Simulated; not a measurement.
**MgAl2O4 under a change: biaxial strain −4.36 %, plane normal [111], relaxed out of plane**

Start from MgAl2O4 in the spinel structure (space group Fd-3m, No. 227; a = 8.106 Å). Axes: x, y, z lie along the cube axes.

Now apply this change: biaxial strain −4.36 %, plane normal [111], relaxed out of plane (Cartesian); in-plane vectors clamped, the third vector and the atoms free.

Method: PBEsol, PAW, 420 eV (no spin-orbit coupling). Γ-centred 6×6×6 mesh, Fermi–Dirac width 0.05 eV.

```json
[
 {"quantity": "space group", "base": "Fd-3m (No. 227)", "changed": "R-3m (No. 166)", "shift": "–"},
 {"quantity": "shortest interatomic distance", "base": "3.634 bohr", "changed": "3.519 bohr", "shift": "-0.115 bohr"},
 {"quantity": "energy relative to the base (free energy F)", "base": "0 meV/atom", "changed": "+52 meV/atom", "shift": "+52 meV/atom"},
 {"quantity": "pressure (mean of the normal stresses, compression positive)", "base": "0.01 GPa", "changed": "14.28 GPa", "shift": "+14.27 GPa"},
 {"quantity": "band gap (an upper bound: an edge found on the path is not a true extremum; the changed cell)", "base": "5.21 eV", "changed": "5.51 eV", "shift": "+0.30 eV"},
 {"quantity": "out-of-plane strain", "base": "–", "changed": "+2.30 %", "shift": "–"},
 {"quantity": "ratio −ε⊥/ε∥", "base": "–", "changed": "0.53", "shift": "–"},
 {"quantity": "mean in-plane stress (compression positive)", "base": "–", "changed": "+21.4 GPa", "shift": "–"}
]
```

Final structure (turned so that z lies along the plane normal):

```yaml
crystal:
  lattice:
    - [5.48182, 0.00000, 0.00000]
    - [2.74091, 4.74739, 0.00000]
    - [2.74091, -1.58246, 4.78773]
  atoms:
    - { symbol: Mg, position: [0.48798, 0.75601, 0.26803] }
    - { symbol: Mg, position: [0.01202, 0.49399, 0.48197] }
    - { symbol: Al, position: [0.75000, 0.12500, 0.87500] }
    - { symbol: Al, position: [0.25000, 0.12500, 0.87500] }
    - { symbol: Al, position: [0.25000, 0.62500, 0.87500] }
    - { symbol: Al, position: [0.75000, 0.12500, 0.37500] }
    - { symbol: O, position: [0.27996, 0.36002, 0.08006] }
    - { symbol: O, position: [0.22616, 0.88692, 0.11284] }
    - { symbol: O, position: [0.72592, 0.36308, 0.63716] }
    - { symbol: O, position: [0.77408, 0.33900, 0.11284] }
    - { symbol: O, position: [0.27384, 0.36308, 0.63716] }
    - { symbol: O, position: [0.22004, 0.88998, 0.66994] }
    - { symbol: O, position: [0.72592, 0.91100, 0.63716] }
    - { symbol: O, position: [0.77408, 0.88692, 0.11284] }
```

No phonon test of stability was made.
